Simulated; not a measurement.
Defect: interstitial H in silicon, charge state +1. All values below come from PBE, PAW (plane waves to 420 eV).

64-site cell at the relaxed PBE lattice, a 2×2×2 k-point mesh shifted by half a step, smearing 0.01 eV, spin-restricted, no finite-size correction. Static, classical nuclei. The charge state is imposed; whether it is stable for some Fermi level was not computed. Sites that were not tried may lie lower.

Barriers: single points on a 3×3×3 k-point mesh shifted by half a step at the bands' geometries.

The step: several atoms move together, H the farthest. Atoms about the jump, Cartesian Å from the middle of the jump, before and after:

```json
[
 {"atom": "H1", "x0": "-0.69", "y0": "0.00", "z0": "-0.69", "x1": "0.69", "y1": "0.00", "z1": "0.69"},
 {"atom": "Si2", "x0": "0.22", "y0": "0.90", "z0": "0.26", "x1": "-0.26", "y1": "0.90", "z1": "-0.22"},
 {"atom": "Si3", "x0": "-1.63", "y0": "-0.93", "z0": "-1.58", "x1": "-1.45", "y1": "-0.73", "z1": "-1.40"},
 {"atom": "Si4", "x0": "1.40", "y0": "-0.73", "z0": "1.45", "x1": "1.58", "y1": "-0.93", "z1": "1.63"},
 {"atom": "Si5", "x0": "0.00", "y0": "-2.13", "z0": "-2.77", "x1": "-0.02", "y1": "-2.07", "z1": "-2.72"},
 {"atom": "Si6", "x0": "2.72", "y0": "-2.07", "z0": "0.02", "x1": "2.77", "y1": "-2.13", "z1": "0.00"},
 {"atom": "Si7", "x0": "-2.82", "y0": "-2.12", "z0": "0.05", "x1": "-2.77", "y1": "-2.07", "z1": "0.03"},
 {"atom": "Si8", "x0": "-0.03", "y0": "-2.07", "z0": "2.77", "x1": "-0.05", "y1": "-2.12", "z1": "2.82"}
]
```

Task: Where do these atoms stand at the saddle point, and how high is it?

Result: 
```tsv
atom	x	y	z
H1	-0.02	-0.75	0.02
Si2	-0.02	0.83	0.02
Si3	-1.44	-0.71	-1.39
Si4	1.39	-0.71	1.43
Si5	-0.01	-2.06	-2.73
Si6	2.72	-2.06	0.01
Si7	-2.77	-2.06	0.03
Si8	-0.03	-2.06	2.77
```
It lies 0.42 eV above the start and 0.42 eV above the end. The program found a first-order saddle point.
